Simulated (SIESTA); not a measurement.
## Converging the k-point mesh: C (P3m1, 4 atoms in the cell)

```yaml
crystal:
  lattice:
    - [1.23369, -2.13681, 0.00000]
    - [1.23369, 2.13681, 0.00000]
    - [0.00000, 0.00000, 6.73013]
  atoms:
    - { symbol: C, position: [0.00000, 0.00000, 0.25743] }
    - { symbol: C, position: [0.00000, 0.00000, 0.75000] }
    - { symbol: C, position: [0.33333, 0.66667, 0.25000] }
    - { symbol: C, position: [0.66667, 0.33333, 0.75000] }
```

Method: GGA PBEsol, numerical atomic orbitals DZP, PseudoDojo PBEsol standard norm-conserving potentials (rewritten from UPF to PSML) (SIESTA).

Base settings: XC.functional = GGA; XC.authors = PBEsol; potentials = PseudoDojo PBEsol standard; PAO.BasisSize = DZP; PAO.EnergyShift = 0.01 Ry; MeshCutoff = 400 Ry; kgrid.MonkhorstPack = 7 7 3; OccupationFunction = MP; OccupationMPOrder = 0; ElectronicTemperature = 0.1 eV.

The second cell is the first with its lattice scaled by 0.98.

Only quantities that move along the ladder and can be compared are tabulated.

Core times come from one kind of shared machine, to one figure; runs under 30 s give none.

The starting cell has typed, rounded lattice constants, without a prior relaxation at this level. Its lattice was rescaled by up to half a per cent. One atom was moved a little off its site on purpose. Values carry the incompleteness of an atom-centred basis. In the base run, with a pressure of about 7 GPa the cell is away from its equilibrium volume at this level.

| kgrid.MonkhorstPack | free energy less the last step's (meV/atom) | energy of the compressed cell less the first (meV/atom) | pressure (GPa) | largest difference of a force vector from the last step's (eV/Å) | core time / last (rough) |
|---|---|---|---|---|---|
| 3 3 1 | 250.47 | 61.24 | 9.00 | 0.058 | – |
| 4 4 2 | -13.85 | 52.45 | 6.43 | 0.024 | – |
| 5 5 2 | 9.42 | 54.66 | 7.10 | 0.005 | – |
| 6 6 2 | 19.92 | 55.22 | 7.26 | 0.055 | – |
| 7 7 2 | -5.07 | 54.24 | 6.98 | 0.006 | – |
| 7 7 3 | -5.20 | 54.14 | 6.95 | 0.005 | – |
| 8 8 3 | -0.58 | 54.29 | 7.00 | 0.001 | – |
| 9 9 3 | 4.15 | 54.52 | 7.06 | 0.008 | – |
| 10 10 3 | -1.40 | 54.36 | 7.02 | 0.002 | – |
| 11 11 4 | -0.60 | 54.31 | 7.00 | 0.001 | – |
| 12 12 4 | 1.54 | 54.44 | 7.04 | 0.007 | – |
| 13 13 4 | -0.43 | 54.39 | 7.03 | 0.002 | 0.2 |
| 14 14 5 | -0.38 | 54.34 | 7.01 | 0.001 | 0.1 |
| 16 16 5 | -0.12 | 54.39 | 7.03 | 0.001 | 0.2 |
| 18 18 6 | 0.27 | 54.39 | 7.03 | 0.002 | 0.2 |
| 20 20 7 | -0.15 | 54.36 | 7.02 | 0.001 | 0.3 |
| 22 22 7 | 0.03 | 54.39 | 7.03 | 0.001 | 0.4 |
| 24 24 8 | 0.05 | 54.38 | 7.02 | 0.001 | 0.6 |
| 27 27 9 | 0.02 | 54.38 | 7.02 | 0.000 | 0.6 |
| 30 30 10 | 0.01 | 54.37 | 7.02 | 0.000 | 1 |
| 33 33 11 | 0.00 | 54.37 | 7.02 | 0.000 | 1 |

Coarsest kgrid.MonkhorstPack that holds the energy of the compressed cell less the first within 0.5 meV/atom of the last step, with all finer ones: 7 7 2; the step before is off by 0.85 meV/atom.

Coarsest kgrid.MonkhorstPack that holds the forces within 0.01 eV/Å of the last step, with all finer ones: 7 7 2; the step before is off by 0.055 eV/Å.

Coarsest kgrid.MonkhorstPack that holds the free energy within 2 meV/atom of the last step, with all finer ones: 10 10 3; the step before is off by 4.1 meV/atom.

The energy difference between the two cells stays within 1 meV/atom of the last step's from 5 5 2 on, the total only from 13 13 4 on: much of the error is common to both cells and cancels.

Two neighbours can agree and both be off: 7 7 2 and 7 7 3 differ by 0.13 meV/atom in the free energy, yet lie about 5.2 meV/atom from the last step.
